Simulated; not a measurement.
Starting geometry of a relaxation of a model of amorphous Si32O70 on silicon (001), as a machine-learned potential (CHGNet) left it. It is a model cell: composition and starting density were chosen by hand.

```yaml
crystal:
  lattice:
    - [11.60362, 0.00000, 0.00000]
    - [0.00000, 11.60362, 0.00000]
    - [0.00000, 0.00000, 23.62403]
  atoms:
    - { symbol: Si, position: [0.19070, 0.18957, 0.99727] }
    - { symbol: Si, position: [0.11755, 0.51672, 0.01264] }
    - { symbol: Si, position: [0.16870, 0.85640, 0.00864] }
    - { symbol: Si, position: [0.55002, 0.16052, 0.02618] }
    - { symbol: Si, position: [0.50529, 0.46040, 0.00116] }
    - { symbol: Si, position: [0.50256, 0.86925, 0.99576] }
    - { symbol: Si, position: [0.81528, 0.14306, 0.00022] }
    - { symbol: Si, position: [0.90907, 0.53691, 0.01311] }
    - { symbol: Si, position: [0.77357, 0.84948, 0.01462] }
    - { symbol: Si, position: [0.17618, 0.02215, 0.06504] }
    - { symbol: Si, position: [0.16898, 0.34406, 0.06366] }
    - { symbol: Si, position: [0.16760, 0.68059, 0.06617] }
    - { symbol: Si, position: [0.50137, 0.99516, 0.07557] }
    - { symbol: Si, position: [0.52045, 0.33087, 0.07708] }
    - { symbol: Si, position: [0.48521, 0.64347, 0.06026] }
    - { symbol: Si, position: [0.83310, 0.00333, 0.07176] }
    - { symbol: Si, position: [0.85677, 0.36965, 0.06999] }
    - { symbol: Si, position: [0.83217, 0.68501, 0.06773] }
    - { symbol: Si, position: [0.00620, 0.01192, 0.12544] }
    - { symbol: Si, position: [0.01202, 0.34170, 0.13027] }
    - { symbol: Si, position: [0.00114, 0.68378, 0.12671] }
    - { symbol: Si, position: [0.33122, 0.00419, 0.12885] }
    - { symbol: Si, position: [0.33757, 0.33411, 0.12648] }
    - { symbol: Si, position: [0.32995, 0.66163, 0.12524] }
    - { symbol: Si, position: [0.67000, 0.00067, 0.13216] }
    - { symbol: Si, position: [0.68500, 0.34026, 0.13209] }
    - { symbol: Si, position: [0.66138, 0.66553, 0.12202] }
    - { symbol: Si, position: [0.99968, 0.17093, 0.18806] }
    - { symbol: Si, position: [0.00068, 0.51200, 0.18625] }
    - { symbol: Si, position: [0.00434, 0.84525, 0.18639] }
    - { symbol: Si, position: [0.33337, 0.16773, 0.18862] }
    - { symbol: Si, position: [0.33064, 0.49958, 0.18493] }
    - { symbol: Si, position: [0.32943, 0.83371, 0.18540] }
    - { symbol: Si, position: [0.67007, 0.16722, 0.19085] }
    - { symbol: Si, position: [0.66965, 0.50837, 0.18649] }
    - { symbol: Si, position: [0.66439, 0.83155, 0.18686] }
    - { symbol: Si, position: [0.16432, 0.16468, 0.24742] }
    - { symbol: Si, position: [0.16485, 0.50437, 0.24398] }
    - { symbol: Si, position: [0.16738, 0.83685, 0.24720] }
    - { symbol: Si, position: [0.50074, 0.16486, 0.24822] }
    - { symbol: Si, position: [0.49897, 0.50811, 0.24251] }
    - { symbol: Si, position: [0.49330, 0.83705, 0.24488] }
    - { symbol: Si, position: [0.83236, 0.16595, 0.25107] }
    - { symbol: Si, position: [0.83398, 0.50680, 0.24696] }
    - { symbol: Si, position: [0.83781, 0.83582, 0.24446] }
    - { symbol: Si, position: [0.16018, 0.99880, 0.31084] }
    - { symbol: Si, position: [0.15288, 0.33570, 0.30086] }
    - { symbol: Si, position: [0.17317, 0.66751, 0.30424] }
    - { symbol: Si, position: [0.49491, 0.99380, 0.30999] }
    - { symbol: Si, position: [0.49334, 0.34205, 0.29877] }
    - { symbol: Si, position: [0.49746, 0.67330, 0.30382] }
    - { symbol: Si, position: [0.83463, 0.99298, 0.30902] }
    - { symbol: Si, position: [0.82914, 0.33806, 0.30666] }
    - { symbol: Si, position: [0.83543, 0.67341, 0.30551] }
    - { symbol: Si, position: [0.99411, 0.99579, 0.37281] }
    - { symbol: Si, position: [0.99282, 0.33165, 0.36630] }
    - { symbol: Si, position: [0.00543, 0.66838, 0.36053] }
    - { symbol: Si, position: [0.32563, 0.98598, 0.36970] }
    - { symbol: Si, position: [0.32348, 0.34795, 0.35187] }
    - { symbol: Si, position: [0.33739, 0.66051, 0.36744] }
    - { symbol: Si, position: [0.66746, 0.93349, 0.35886] }
    - { symbol: Si, position: [0.65388, 0.37531, 0.35575] }
    - { symbol: Si, position: [0.66330, 0.72370, 0.35711] }
    - { symbol: Si, position: [0.69242, 0.01257, 0.44949] }
    - { symbol: Si, position: [0.03279, 0.50236, 0.41661] }
    - { symbol: Si, position: [0.03252, 0.81812, 0.42746] }
    - { symbol: Si, position: [0.27803, 0.13990, 0.43753] }
    - { symbol: Si, position: [0.30712, 0.47599, 0.42859] }
    - { symbol: Si, position: [0.31142, 0.82306, 0.42676] }
    - { symbol: Si, position: [0.63641, 0.27169, 0.44063] }
    - { symbol: Si, position: [0.70067, 0.45949, 0.45659] }
    - { symbol: Si, position: [0.61802, 0.63932, 0.44514] }
    - { symbol: Si, position: [0.71986, 0.79241, 0.73269] }
    - { symbol: Si, position: [0.95104, 0.25848, 0.56250] }
    - { symbol: Si, position: [0.65919, 0.28158, 0.79905] }
    - { symbol: Si, position: [0.46959, 0.77327, 0.53472] }
    - { symbol: Si, position: [0.36785, 0.26329, 0.94653] }
    - { symbol: Si, position: [0.19450, 0.96121, 0.72891] }
    - { symbol: Si, position: [0.97430, 0.66184, 0.72524] }
    - { symbol: Si, position: [0.91693, 0.76395, 0.55106] }
    - { symbol: Si, position: [0.40859, 0.47628, 0.71294] }
    - { symbol: Si, position: [0.90775, 0.58717, 0.91536] }
    - { symbol: Si, position: [0.34016, 0.67876, 0.63476] }
    - { symbol: Si, position: [0.33865, 0.15945, 0.82953] }
    - { symbol: Si, position: [0.66152, 0.48207, 0.88894] }
    - { symbol: Si, position: [0.00248, 0.17835, 0.43347] }
    - { symbol: Si, position: [0.51969, 0.86015, 0.65366] }
    - { symbol: Si, position: [0.47693, 0.25211, 0.64292] }
    - { symbol: Si, position: [0.41207, 0.09292, 0.70281] }
    - { symbol: Si, position: [0.29977, 0.78438, 0.82395] }
    - { symbol: Si, position: [0.76929, 0.05918, 0.75189] }
    - { symbol: Si, position: [0.78733, 0.97765, 0.53407] }
    - { symbol: Si, position: [0.95730, 0.84468, 0.92956] }
    - { symbol: Si, position: [0.72629, 0.15502, 0.62470] }
    - { symbol: Si, position: [0.33034, 0.91692, 0.89912] }
    - { symbol: Si, position: [0.08228, 0.76679, 0.65635] }
    - { symbol: Si, position: [0.88740, 0.50306, 0.53313] }
    - { symbol: Si, position: [0.21185, 0.38513, 0.79988] }
    - { symbol: Si, position: [0.41238, 0.28985, 0.51490] }
    - { symbol: Si, position: [0.01573, 0.14045, 0.77853] }
    - { symbol: Si, position: [0.02248, 0.40718, 0.76644] }
    - { symbol: Si, position: [0.99598, 0.09680, 0.90721] }
    - { symbol: Si, position: [0.53707, 0.64011, 0.79683] }
    - { symbol: Si, position: [0.15158, 0.52641, 0.90955] }
    - { symbol: O, position: [0.42942, 0.72362, 0.81077] }
    - { symbol: O, position: [0.70963, 0.04224, 0.58420] }
    - { symbol: O, position: [0.01202, 0.80091, 0.59880] }
    - { symbol: O, position: [0.73457, 0.92322, 0.75872] }
    - { symbol: O, position: [0.14130, 0.16163, 0.44984] }
    - { symbol: O, position: [0.64280, 0.80548, 0.67472] }
    - { symbol: O, position: [0.03576, 0.82687, 0.98551] }
    - { symbol: O, position: [0.95228, 0.52005, 0.47317] }
    - { symbol: O, position: [0.00400, 0.95674, 0.89290] }
    - { symbol: O, position: [0.80070, 0.84337, 0.55838] }
    - { symbol: O, position: [0.50710, 0.55623, 0.74301] }
    - { symbol: O, position: [0.61354, 0.47692, 0.95334] }
    - { symbol: O, position: [0.39481, 0.39785, 0.96497] }
    - { symbol: O, position: [0.32953, 0.22853, 0.39027] }
    - { symbol: O, position: [0.45505, 0.91675, 0.93427] }
    - { symbol: O, position: [0.90762, 0.06221, 0.75801] }
    - { symbol: O, position: [0.61302, 0.23784, 0.62425] }
    - { symbol: O, position: [0.17268, 0.82146, 0.44624] }
    - { symbol: O, position: [0.95184, 0.40193, 0.56876] }
    - { symbol: O, position: [0.01269, 0.26514, 0.74551] }
    - { symbol: O, position: [0.45636, 0.16976, 0.97435] }
    - { symbol: O, position: [0.01291, 0.51033, 0.88731] }
    - { symbol: O, position: [0.00187, 0.16283, 0.84634] }
    - { symbol: O, position: [0.54371, 0.26932, 0.49263] }
    - { symbol: O, position: [0.67662, 0.35172, 0.86130] }
    - { symbol: O, position: [0.57910, 0.71014, 0.50448] }
    - { symbol: O, position: [0.20542, 0.71354, 0.63466] }
    - { symbol: O, position: [0.22026, 0.43895, 0.86413] }
    - { symbol: O, position: [0.94126, 0.72129, 0.89647] }
    - { symbol: O, position: [0.71062, 0.14272, 0.80025] }
    - { symbol: O, position: [0.39261, 0.24543, 0.87829] }
    - { symbol: O, position: [0.74023, 0.10764, 0.68930] }
    - { symbol: O, position: [0.10712, 0.89238, 0.68685] }
    - { symbol: O, position: [0.41570, 0.77104, 0.67223] }
    - { symbol: O, position: [0.34285, 0.17109, 0.49693] }
    - { symbol: O, position: [0.78547, 0.54941, 0.88610] }
    - { symbol: O, position: [0.38934, 0.83563, 0.48803] }
    - { symbol: O, position: [0.31287, 0.44119, 0.75978] }
    - { symbol: O, position: [0.57097, 0.55748, 0.85000] }
    - { symbol: O, position: [0.16803, 0.49055, 0.44217] }
    - { symbol: O, position: [0.71657, 0.15539, 0.44123] }
    - { symbol: O, position: [0.09984, 0.14858, 0.94559] }
    - { symbol: O, position: [0.30528, 0.04325, 0.86642] }
    - { symbol: O, position: [0.36313, 0.40858, 0.48707] }
    - { symbol: O, position: [0.35247, 0.55017, 0.66118] }
    - { symbol: O, position: [0.23479, 0.89112, 0.94805] }
    - { symbol: O, position: [0.28419, 0.03614, 0.69003] }
    - { symbol: O, position: [0.83636, 0.22892, 0.60291] }
    - { symbol: O, position: [0.51716, 0.86379, 0.58419] }
    - { symbol: O, position: [0.50138, 0.98411, 0.68519] }
    - { symbol: O, position: [0.83789, 0.72133, 0.71938] }
    - { symbol: O, position: [0.39096, 0.67809, 0.57032] }
    - { symbol: O, position: [0.26419, 0.86950, 0.76828] }
    - { symbol: O, position: [0.40970, 0.29334, 0.58442] }
    - { symbol: O, position: [0.41585, 0.11911, 0.77376] }
    - { symbol: O, position: [0.96336, 0.78372, 0.48740] }
    - { symbol: O, position: [0.75267, 0.46431, 0.52315] }
    - { symbol: O, position: [0.12432, 0.05501, 0.76688] }
    - { symbol: O, position: [0.82913, 0.87615, 0.95190] }
    - { symbol: O, position: [0.67649, 0.15551, 0.99150] }
    - { symbol: O, position: [0.23496, 0.24319, 0.80425] }
    - { symbol: O, position: [0.88641, 0.62832, 0.56518] }
    - { symbol: O, position: [0.44463, 0.74395, 0.01160] }
    - { symbol: O, position: [0.98514, 0.51393, 0.72077] }
    - { symbol: O, position: [0.93673, 0.21772, 0.49622] }
    - { symbol: O, position: [0.63913, 0.84137, 0.99202] }
    - { symbol: O, position: [0.87056, 0.26285, 0.02291] }
    - { symbol: O, position: [0.87156, 0.11951, 0.93733] }
    - { symbol: O, position: [0.64769, 0.71889, 0.77973] }
    - { symbol: O, position: [0.47131, 0.36452, 0.68583] }
```

Level of theory: PBE, scalar-relativistic without spin-orbit coupling (plane waves to 420 eV, PAW). Sampling: the zone centre alone; Fermi-Dirac width 0.05 eV; no spin polarisation. One k-point is coarse where levels lie close to the Fermi energy, as here: forces can move by some tenths of an eV/Å on a denser mesh. The cell may change along c alone.

Bonds are counted up to Si-Si 2.60 Å, Si-O 1.94 Å, O-O 1.58 Å. Two cations that share two anions don't count as bonded, nor two that share one unless they lie closer than Si-Si 2.38 Å.

**Question.** What does the relaxation do?

**Answer.** The energy falls by 27 meV/atom in 41 steps, and the largest force component goes from 1.72 to 0.023 eV/Å. The run converged. The volume changes by -3.4 %, to 3071.9 Å³ (the energy change holds a step of up to some meV/atom where a fresh plane-wave basis is taken at the new cell). Stress components of up to 1.6 GPa stay. Mean coordination at one set of cut-offs (Si-Si and Si-O bonds both count for Si; crystal and film together): Si 3.87 to 3.90, O 2.00 to 2.00. A later run seeded with moments kept them and lay lower, so this end isn't the lowest state found.

**Question.** Which 12 atoms move most, and how (Å, apart from the cell's own change and a common shift)?

**Answer.** 
```json
[
 {"atom": "Si72", "dx": "-0.64", "dy": "0.05", "dz": "-0.12"},
 {"atom": "Si60", "dx": "0.44", "dy": "-0.12", "dz": "0.44"},
 {"atom": "Si92", "dx": "-0.39", "dy": "-0.49", "dz": "0.01"},
 {"atom": "O161", "dx": "-0.05", "dy": "0.60", "dz": "-0.18"},
 {"atom": "Si104", "dx": "0.12", "dy": "0.46", "dz": "-0.38"},
 {"atom": "O157", "dx": "-0.36", "dy": "-0.32", "dz": "0.37"},
 {"atom": "O121", "dx": "-0.24", "dy": "-0.48", "dz": "-0.21"},
 {"atom": "Si64", "dx": "-0.53", "dy": "-0.01", "dz": "0.18"},
 {"atom": "O105", "dx": "-0.34", "dy": "-0.42", "dz": "0.10"},
 {"atom": "O166", "dx": "0.49", "dy": "-0.13", "dz": "-0.10"},
 {"atom": "O106", "dx": "0.11", "dy": "-0.44", "dz": "0.23"},
 {"atom": "Si71", "dx": "-0.44", "dy": "0.12", "dz": "0.12"}
]
```
